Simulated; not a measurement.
How far PBE and r2SCAN part for CsI, biaxial strain +1.46 %, plane normal [001], relaxed out of plane

Base system: CsI in the CsCl type structure (space group Pm-3m, No. 221; a = 4.667 Å). Axes: x, y, z lie along the cube axes.

(Cell as relaxed with PBE.)

Levels (PAW): PBE (420 eV, scalar-relativistic without spin-orbit coupling); r2SCAN (500 eV, no spin-orbit coupling).

Each level relaxes its own structure.

```json
[
 {"base": "volume per atom", "PBE": "50.82 Å³", "r2SCAN": "48.99 Å³"},
 {"base": "lattice parameter a", "PBE": "4.667 Å", "r2SCAN": "4.610 Å"},
 {"base": "band gap", "PBE": "3.69 eV", "r2SCAN": "4.51 eV"}
]
```

One thing is altered: tensile biaxial strain of 1.46 % in the plane normal to [001], as in epitaxy on a mismatched substrate; the out-of-plane cell vector and the atoms relax.

| quantity | PBE | r2SCAN |
|---|---|---|
| pressure (mean of the normal stresses, compression positive) | -0.22 GPa | (withheld) |
| valley order (the lowest conduction-band minima on the path, energy above the VBM, named in the base's zone) | Γ 3.56 eV; M along [110] 4.17 eV; M along [011] 4.22 eV | (withheld) |
| shortest interatomic distance | 4.074 Å | (withheld) |

Q: Given the PBE results, estimate those of r2SCAN.

A: 
- pressure (mean of the normal stresses, compression positive), r2SCAN: -0.25 GPa
- valley order (the lowest conduction-band minima on the path, energy above the VBM, named in the base's zone), r2SCAN: Γ 4.36 eV; M along [110] 4.69 eV; M along [011] 4.73 eV
- shortest interatomic distance, r2SCAN: 4.023 Å

Both order the valleys alike; PBE's shortest interatomic distance lies 0.051 Å above r2SCAN's (1.3 %). Neither level is exact; r2SCAN is the comparison here, not a measurement.

With I present, leaving out spin-orbit coupling can change the band edges. Stability against distortions was not tested.
